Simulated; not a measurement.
A working input for a hypothetical structure of Ca₂CuO₃ (Immm, 6 atoms in the cell) (DFT, PBEsol, plane waves, PAW files made with PBE). Copper has only two close oxygen neighbours here, unlike the square-planar copper of the known compound, which is an antiferromagnetic insulator:

Input:
```yaml
crystal:
  lattice:
    - [-1.665525, 1.704014, 9.096592]
    - [1.665525, -1.704014, 9.096592]
    - [1.665525, 1.704014, -9.096592]
  atoms:
    - { symbol: Ca, position: [0.682190, 0.182190, 0.500000] }
    - { symbol: Ca, position: [0.317810, 0.817810, 0.500000] }
    - { symbol: Cu, position: [0.500000, 0.000000, 0.500000], spin: 1.0 }
    - { symbol: O, position: [0.000000, 0.000000, 0.000000] }
    - { symbol: O, position: [0.811020, 0.311020, 0.500000] }
    - { symbol: O, position: [0.188980, 0.688980, 0.500000] }
kpoints:
  mp_grid: { grid: [7, 7, 7] }
hamiltonian:
  xc: pbesol
  pseudopotentials: { paw: { folder: ./paw }, kind: paw }
magnetization:
  spin_polarized: true
scf:
  occupations: { method: gaussian, width: 0.0147 Ry }
output:
  forces: true
  eigenvalues: true
  stress: true
```

The run converged in 30 iterations: free energy E − TS (on the zero of these files) -11862.4399 eV; Fermi level (on the code's own zero) 4.82 eV; pressure -4.37 GPa; largest force (vector length) 0.275 eV/Å; size of the cell's spin moment 0.33 μB. Each of these slips is then made, one at a time:

(1)
```diff
-  mp_grid: { grid: [7, 7, 7] }
+  mp_grid: { grid: [1, 1, 1] }
```

(2)
```diff
-    - [-1.665525, 1.704014, 9.096592]
-    - [1.665525, -1.704014, 9.096592]
-    - [1.665525, 1.704014, -9.096592]
+    - [-0.881358, 0.901725, 4.813709]
+    - [0.881358, -0.901725, 4.813709]
+    - [0.881358, 0.901725, -4.813709]
```

### Question
Predict the outcome of each change.

### Answer

(1) A single k-point for a small metallic cell. The run converged in 31 iterations without an error; against the sound input the free energy goes up by 1.45 eV/atom, the pressure goes from -4.37 to 10.33 GPa, the largest force goes from 0.275 to 2.093 eV/Å and the size of the net moment goes from 0.05 to 0.17 μB/atom.

(2) Cell lengths in the wrong unit (bohr against Å). The run ended without a result after 19 iterations.
```
refused after 19 iterations: one_centre_occupation = 2.83e0 (threshold 2.00e0); read on the Cu atom at site 2 (counted from 0), in its partial waves of l = 1. The loop had accepted its state. The figure is how many electrons the atom's PAW partial-wave expansion lays in one spin orbital inside its sphere. Of a state that the partial waves describe, [...]
```

The starting cell comes from a database of computed structures (which also holds hypothetical and non-ambient phases and stackings), without a prior relaxation at this level. Its lattice was rescaled by a random factor within 2.5 % of one. In the base run the cell's moment fell from a start of 1 μB to 0.33 μB, a state that need not be the lowest; with one Cu atom in the cell, antiferromagnetic order between Cu atoms was not tried. In the base run, with a pressure of about -4 GPa the cell is away from its equilibrium volume at this level. The program's pressure includes its estimate of the finite-basis (Pulay) stress.

Left out of this page: 2 runs of the series outside the window shown, repeating another row's setting, or not comparable; 1 run of the series stopped by limits of time or memory.
